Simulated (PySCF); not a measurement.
PySCF 2.14.0, TPSSH/def2-svp, df: Al(H)(OH)2(OMe2) (COC.[OH][AlH][OH]), 15 atoms. The geometry is a generated start, not checked to be a minimum at this level.

- task: energy
- method: tpssh
- basis: def2-svp
- two-electron scheme: density fitting
- mol.max_memory: 3000 MB
- mf.max_cycle: 100
- mf.conv_tol: 1e-09 (default)
- mf.grids.level: 3 (default)
- basis functions: 133
- grid points: 177936

```xyz
15

Al    -0.5762    -1.2265     0.7614
H      0.4039    -2.3339     0.4190
O     -0.3964    -0.5664     2.2732
H     -0.2772    -0.3392     3.1795
O     -2.0346    -1.3245    -0.0207
H     -2.8623    -1.5179    -0.4321
C      1.4143     0.0443    -1.1323
O      0.2841     0.2006    -0.3188
C     -0.1712     1.5235    -0.2071
H      2.2695     0.6006    -0.7290
H      1.6402    -1.0209    -1.1352
H      1.2096     0.3834    -2.1555
H     -0.4445     1.9291    -1.1883
H      0.5910     2.1648     0.2510
H     -1.0502     1.4830     0.4349
```

With the defaults (mf.DIIS = CDIIS, mf.diis = true, mf.init_guess = minao, mf.diis_space = 8, mf.level_shift = 0) it converges in 12 Fock builds. One run each on 2 threads, 1 BLAS thread, with these changes:
- mf.diis = false
- mf.diis_space = 12
- mf.init_guess = huckel
- mf.init_guess = sap
- mf.diis_space = 3
- mf.DIIS = EDIIS
- mf.init_guess = atom
- mf.level_shift = 1 Hartree
- mf.level_shift = 0.1 Hartree

### Question
Which runs fail or end elsewhere than the default run?

### Answer
No convergence: mf.DIIS = EDIIS; mf.diis = false (the run ends without SCF convergence in 100 cycles). The rest reach the solution of the defaults.

| setting | Fock builds | end |
|---|---|---|
| the defaults | 12 | same solution |
| mf.diis_space = 12 | 12 | same solution |
| mf.level_shift = 0.1 Hartree | 12 | same solution |
| mf.init_guess = atom | 13 | same solution |
| mf.init_guess = huckel | 16 | same solution |
| mf.init_guess = sap | 18 | same solution |
| mf.diis_space = 3 | 20 | same solution |
| mf.level_shift = 1 Hartree | 32 | same solution |
| mf.DIIS = EDIIS | 101 | no convergence |
| mf.diis = false | 101 | no convergence |
